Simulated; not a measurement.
Consider TaN in the rock salt structure (space group Fm-3m, No. 225; a = 4.418 Å; relaxed with 0.1 eV smearing). Axes: x, y, z lie along the cube axes.

Level of theory: PBE/PAW, spin-orbit coupling left out.

Before the change:

- Pressure = 0.0 GPa
- Shortest interatomic distance = 2.209 Å
- Band gap = zero

Now apply this change: a pure shear with ε_yz = ε_zy = 0.0187, atoms relaxed at fixed cell.

Task: What happens to the pressure, energy relative to the base, shortest interatomic distance and band gap?

Result: The pressure (mean of the normal stresses, compression positive) goes from zero to 0.2 GPa; the energy grows by 2.8 meV/atom; the shortest interatomic distance stays 2.209 Å; the band gap stays zero.

The cells carry an imposed strain or load. Whether these cells are dynamically stable was not tested. The final runs are not spin-polarised. This is not the structure that TaN has at room temperature and ambient pressure.
